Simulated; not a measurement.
Consider a (001) superlattice of 6 double layers of Si and 6 of Si0.25Ge0.75 (both in the zinc blende type), in-plane lattice that of Ge; the cell holds Si60Ge36 (the alloy is one fixed pattern in a 16-atom cell, repeated, and so ordered).

Calculation: PBE (plane waves to 420 eV, PAW). Scalar-relativistic, without spin–orbit coupling; PBE gaps are too small against experiment. Its k-point mesh 4×4×1, Fermi–Dirac width 0.01 eV.

**Question.** Predict its period and gap.

**Answer.** The period comes out as 32.53 Å and the in-plane lattice vector comes out as 8.155 Å. The strain of bulk Si held on this lattice, in plane and along the normal is +5.42 %, then -4.19 % and the PBE gap of the superlattice over the mesh and listed points off it is under 0.05 eV.
